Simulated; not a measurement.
Cubic perovskite RbCaF3 (cubic form, which distorts at low temperature), treated with LDA (PAW).

Numerical settings: plane-wave cutoff 520 eV, 8×8×8 k mesh, Fermi–Dirac smearing 0.01 eV, scalar-relativistic PAW data made under PBE.

Cell (relaxed at this level):

Space group Pm-3m (No. 221); a = b = c = 4.3487 Å, α = β = γ = 90.00°

```csv
atom,site,symmetry,x,y,z
Rb,1a,m-3m,0.0000,0.0000,0.0000
Ca,1b,m-3m,0.5000,0.5000,0.5000
F,3c,4/mm.m,0.0000,0.5000,0.5000
```

Question: Give the computed bulk modulus B0, band gap, smallest direct gap on the k points sampled and pressure derivative B′ of the bulk modulus.

Answer: 
- bulk modulus B0 = 63.6 GPa
- band gap = 6.64 eV
- smallest direct gap on the k points sampled = 6.73 eV
- pressure derivative B′ of the bulk modulus = 4.7

Note: the relaxation could not lower the start's symmetry, so the cell can be a saddle point above a distorted one; the volume lies 6 % below that of the published cell.

Spin–orbit coupling is not included.

Static lattice: no zero-point or thermal effects.

Cost on a shared machine: very roughly 80 core-seconds.
